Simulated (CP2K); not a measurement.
**Input and output of a self-consistent single point for GaAgSe2 (I-42d, 8 atoms in the cell) (CP2K)**

Method of the run: PBE, GPW, DZVP-MOLOPT-PBE-GTH basis, GTH-PBE potentials (POTENTIAL_UZH) (CP2K).

This input was run:

```
&GLOBAL
  PROJECT calc
  RUN_TYPE ENERGY_FORCE
  PRINT_LEVEL MEDIUM
&END GLOBAL
&FORCE_EVAL
  METHOD Quickstep
  STRESS_TENSOR ANALYTICAL
  &DFT
    BASIS_SET_FILE_NAME BASIS_MOLOPT_UZH
    POTENTIAL_FILE_NAME POTENTIAL_UZH
    &QS
      METHOD GPW
      EPS_DEFAULT 1E-11
    &END QS
    &MGRID
      CUTOFF 600
      REL_CUTOFF 60
      NGRIDS 5
    &END MGRID
    &SCF
      SCF_GUESS ATOMIC
      EPS_SCF 1E-6
      MAX_SCF 100
      ADDED_MOS 12
      &DIAGONALIZATION
        ALGORITHM STANDARD
      &END DIAGONALIZATION
      &MIXING
        METHOD BROYDEN_MIXING
        ALPHA 0.4
        NBUFFER 8
        BETA 1
      &END MIXING
      &SMEAR ON
        METHOD FERMI_DIRAC
        ELECTRONIC_TEMPERATURE [K] 580.23
      &END SMEAR
    &END SCF
    &KPOINTS
      SCHEME MONKHORST-PACK 3 3 3
    &END KPOINTS
    &XC
      &XC_FUNCTIONAL PBE
      &END XC_FUNCTIONAL
    &END XC
    &PRINT
      &MO
        EIGENVALUES T
        OCCUPATION_NUMBERS T
        NDIGITS 8
        FILENAME mo
        &EACH
          QS_SCF 0
        &END EACH
        ADD_LAST NUMERIC
      &END MO
      &MULLIKEN ON
      &END MULLIKEN
    &END PRINT
  &END DFT
  &SUBSYS
    &CELL
      A 6.97839500 0.00000000 0.00000000
      B 1.84589200 6.72983500 0.00000000
      C -4.41214400 -3.36491800 4.23182200
      PERIODIC XYZ
    &END CELL
    &COORD
      SCALED
      Ga       0.25000000     0.75000000     0.50000000
      Ga       0.50000000     0.50000000     0.00000000
      Ag       0.00000000     0.00000000     0.00000000
      Ag       0.75000000     0.25000000     0.50000000
      Se       0.59336000     0.62500000     0.46836000
      Se       0.37500000     0.84336000     0.96836000
      Se       0.15664000     0.12500000     0.53164000
      Se       0.87500000     0.40664000     0.03164000
    &END COORD
    &KIND Ga
      BASIS_SET DZVP-MOLOPT-PBE-GTH-q13
      POTENTIAL GTH-PBE-q13
    &END KIND
    &KIND Ag
      BASIS_SET DZVP-MOLOPT-PBE-GTH-q11
      POTENTIAL GTH-PBE-q11
    &END KIND
    &KIND Se
      BASIS_SET DZVP-MOLOPT-PBE-GTH-q6
      POTENTIAL GTH-PBE-q6
    &END KIND
  &END SUBSYS
  &PRINT
    &FORCES ON
    &END FORCES
    &STRESS_TENSOR ON
    &END STRESS_TENSOR
  &END PRINT
&END FORCE_EVAL
```

Log, with long lists cut:

```
 GLOBAL| Method name                                                        CP2K
 GLOBAL| Project name                                                       calc
 GLOBAL| Run type                                                   ENERGY_FORCE

 CELL| Volume [angstrom^3]:                                           198.740948
 CELL| Vector a [angstrom]:       6.978     0.000     0.000   |a| =     6.978395
 CELL| Vector b [angstrom]:       1.846     6.730     0.000   |b| =     6.978395
 CELL| Vector c [angstrom]:      -4.412    -3.365     4.232   |c| =     6.978396
 CELL| Angle (b,c), alpha [degree]:                                   129.216886
 CELL| Angle (a,c), beta  [degree]:                                   129.216885
 CELL| Angle (a,b), gamma [degree]:                                    74.661848
 CELL| Numerically orthorhombic:                                              NO
 CELL| Periodicity                                                           XYZ

 DFT| Spin restricted Kohn-Sham (RKS) calculation                            RKS
 DFT| Multiplicity                                                             1
 DFT| Number of spin states                                                    1
 DFT| Charge                                                                   0
 DFT| XC density smoothing                                                  NONE
 DFT| XC derivatives                                                          PW

 QS| Method:                                                                 GPW
 QS| Density plane wave grid type                        NON-SPHERICAL FULLSPACE
 QS| Number of grid levels:                                                    5
 QS| Density cutoff [a.u.]:                                                300.0
 QS| Multi grid cutoff [a.u.]: 1) grid level                               300.0
   [... lines left out ...]
 BRILLOUIN| Wavefunction type                                            COMPLEX
 BRILLOUIN| List of Kpoints [2 Pi/Bohr]                                       14
 BRILLOUIN| Number           Weight            X              Y              Z
 BRILLOUIN|     1           0.07407       -0.33333       -0.33333       -0.33333
 BRILLOUIN|     2           0.07407       -0.33333       -0.33333        0.00000
 BRILLOUIN|     3           0.07407       -0.33333       -0.33333        0.33333
   [... 11 lines left out ...]
 *******************************************************************************

 Extrapolation method: initial_guess

 Re-scaling the density matrix to get the right number of electrons
                  # Electrons              Trace(P)               Scaling factor
                           72                72.000                        1.000

 Number of electrons:                                                         72
 Number of occupied orbitals:                                                 36
 Number of molecular orbitals:                                                48

 Number of orbital functions:                                                152
 Number of independent orbital functions:                                    152
 SCF WAVEFUNCTION OPTIMIZATION

  Step     Update method      Time    Convergence         Total energy    Change
     1 NoMix/Diag. 0.40E+00      -     1.94909876      -261.5989532718 -2.62E+02
     2 Broy./Diag. 0.40E+00      -     0.06372462      -261.4520602394  1.47E-01
     3 Broy./Diag. 0.40E+00      -     0.08536384      -261.2431100578  2.09E-01
     4 Broy./Diag. 0.40E+00      -     0.01125649      -261.2486378420 -5.53E-03
     5 Broy./Diag. 0.40E+00      -     0.00190564      -261.2979000069 -4.93E-02
     6 Broy./Diag. 0.40E+00      -     0.00107213      -261.2901467540  7.75E-03
     7 Broy./Diag. 0.40E+00      -     0.00035010      -261.2831795540  6.97E-03
     8 Broy./Diag. 0.40E+00      -     0.00018901      -261.2885834833 -5.40E-03
     9 Broy./Diag. 0.40E+00      -     0.00006298      -261.2918327937 -3.25E-03
    10 Broy./Diag. 0.40E+00      -     0.00001750      -261.2922902714 -4.57E-04
    11 Broy./Diag. 0.40E+00      -     0.00001842      -261.2922947064 -4.44E-06
    12 Broy./Diag. 0.40E+00      -     0.00000134      -261.2922478033  4.69E-05
    13 Broy./Diag. 0.40E+00      -     0.00000041      -261.2922374638  1.03E-05
  *** SCF run converged in    13 steps ***

  Electronic density on regular grids:        -71.9999999932        0.0000000068
  Core density on regular grids:               71.9999999990       -0.0000000010
  Total charge density on r-space grids:        0.0000000057
  Total charge density g-space grids:           0.0000000057

  Overlap energy of the core charge distribution:               0.00000002070465
  Self energy of the core charge distribution:               -393.38984509397693
  Core Hamiltonian energy:                                    117.16416222337917
  Hartree energy:                                              55.37480891768472
  Exchange-correlation energy:                                -40.44131702082996
  Electronic entropic energy:                                  -0.00004651055977
  Fermi energy:                                                 0.13615970041829

  Total energy:                                              -261.29223746379483
  Total energy (extrapolated to T->0):                       -261.29221420851496

                     Mulliken Population Analysis

 #  Atom  Element  Kind  Atomic population                           Net charge
       1     Ga       1         12.836536                              0.163464
       2     Ga       1         12.836535                              0.163465
       3     Ag       2         10.887417                              0.112583
       4     Ag       2         10.887418                              0.112582
       5     Se       3          6.138024                             -0.138024
       6     Se       3          6.138024                             -0.138024
       7     Se       3          6.138023                             -0.138023
       8     Se       3          6.138023                             -0.138023
 # Total charge                             72.000000                 -0.000000

 ENERGY| Total FORCE_EVAL ( QS ) energy [hartree]           -261.292233392665764

 FORCES| Atomic forces [hartree/bohr]
 FORCES|   Atom     x               y               z               |f|
 FORCES|      1 -6.75917871E-07  1.23642477E-06  2.05560592E-06   2.49221325E-06
 FORCES|      2  1.02016939E-06 -9.77014072E-07  2.04913580E-06   2.48882695E-06
 FORCES|      3 -6.39268738E-07  4.92115266E-07 -3.07660098E-07   8.63421502E-07
 FORCES|      4  3.09659681E-07 -7.44907056E-07 -3.08148561E-07   8.63557280E-07
 FORCES|      5  2.12455814E-03 -2.78538290E-03  3.50327073E-03   4.95429218E-03
 FORCES|      6 -2.12418834E-03  2.78566999E-03  3.50328567E-03   4.95430559E-03
 FORCES|      7 -2.12412241E-03  2.78503332E-03 -3.50363045E-03   4.95416319E-03
 FORCES|      8  2.12397424E-03 -2.78514684E-03 -3.50361801E-03   4.95415469E-03
 FORCES| Sum     2.36267872E-07  1.80184591E-07  2.79686415E-06
 FORCES| Total atomic force                                       2.81260343E-06

 STRESS| Analytical stress tensor [bar]
 STRESS|                        x                   y                   z
 STRESS|      x        2.60766283736E+04  -1.03012802892E+03  -3.43493297242E+01
 STRESS|      y       -1.03012802892E+03   2.66417584922E+04  -2.61998002825E+01
 STRESS|      z       -3.43493297242E+01  -2.61998002825E+01   2.74178651100E+04
 STRESS| 1/3 Trace                                             2.67120839919E+04
```

The run converged in 13 iterations.

The starting cell comes from a database of computed structures (which also holds hypothetical and non-ambient phases and stackings), without a prior relaxation at this level. Values carry the incompleteness of an atom-centred basis.

Cost on one core of a shared machine: roughly 2 min.
